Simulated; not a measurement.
# Co2C (space group Pnnm, No. 58; non-magnetic)

```
Co2C
1.0
    4.30107     0.00000     0.00000
    0.00000     4.31411     0.00000
    0.00000     0.00000     2.84028
Co C
4 2
Direct
  0.35276   0.25620   0.00000
  0.64724   0.74380   0.00000
  0.14724   0.75620   0.50000
  0.85276   0.24380   0.50000
  0.00000   0.00000   0.00000
  0.50000   0.50000   0.50000
```

Computed with Kohn–Sham DFT with the PBEsol functional, run with PAW and 420 eV plane waves, no spin-orbit coupling. Settings: 11×11×16 k-points, 0.05 eV Fermi–Dirac smearing.

| Item | Result |
|---|---|
| Volume per atom | 8.78 Å³ |
| Density | 8.18 g/cm³ |
| Band gap | zero |
| Total energy | -3477.535 eV/atom (σ→0; compares only within this code and set-up) |

No phonon test of stability was made. Starting moments died away, wholly or in part, for the base; another magnetic solution may exist. The final runs are not spin-polarised.
